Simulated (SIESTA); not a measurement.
Band structure of NiAgO2 (R-3m, 4 atoms in the cell).

```yaml
crystal:
  lattice:
    - [1.50134, 0.86680, 6.15948]
    - [-1.50134, 0.86680, 6.15948]
    - [0.00000, -1.73359, 6.15948]
  atoms:
    - { symbol: Ni, position: [0.50000, 0.50000, 0.50000], spin: 2.0 }
    - { symbol: Ag, position: [0.00000, 0.00000, 0.00000] }
    - { symbol: O, position: [0.88809, 0.88809, 0.88809] }
    - { symbol: O, position: [0.11191, 0.11191, 0.11191] }
```
(The spins are starting values, not results.)

Level of theory: LDA PW92, numerical atomic orbitals DZP, PseudoDojo LDA standard norm-conserving potentials (rewritten from UPF to PSML) (SIESTA).

Settings: XC.functional = LDA; XC.authors = PW92; potentials = PseudoDojo LDA standard; PAO.BasisSize = DZP; PAO.EnergyShift = 0.01 Ry; MeshCutoff = 350 Ry; kgrid.MonkhorstPack = 8 8 8; OccupationFunction = MP; OccupationMPOrder = 0; ElectronicTemperature = 100 meV; Spin = polarized; DM.InitSpin = [1 +2.00, 2 +0.00, 3 +0.00, 4 +0.00]; MaxSCFIterations = 150; SCF.Mixer.Method = Pulay.

The starting cell comes from a database of computed structures (which also holds hypothetical and non-ambient phases and stackings), without a prior relaxation at this level. With one magnetic atom in the cell only a parallel order is possible. Values carry the incompleteness of an atom-centred basis.

Levels in eV from the Fermi level, bands 21 to 26 of the first spin channel:
```
point     21     22     23     24     25    26
-----  -----  -----  -----  -----  -----  ----
Γ      -2.39  -2.07  -2.07  -1.63   0.69  0.69
L      -1.99  -1.74  -1.42  -1.08  -0.15  0.39
B1     -2.23  -1.83  -1.39  -0.90  -0.07  0.19
B      -2.23  -1.83  -1.39  -0.90  -0.07  0.19
Z      -2.07  -1.75  -1.75  -1.18   0.50  0.50
X      -2.23  -1.83  -1.37  -0.91  -0.06  0.16
Q      -2.23  -1.83  -1.37  -0.91  -0.06  0.16
F      -2.35  -1.75  -1.73  -1.25   0.31  0.60
P1     -2.16  -1.73  -1.73  -1.23   0.22  0.55
P      -2.16  -1.73  -1.73  -1.23   0.22  0.55
```

Bands cross the Fermi level along this path, so the cell is metallic at this level.

Higher empty bands are left out: an atom-centred basis made for the valence describes them poorly.

The net moment of the cell came out as 0.65 μB.
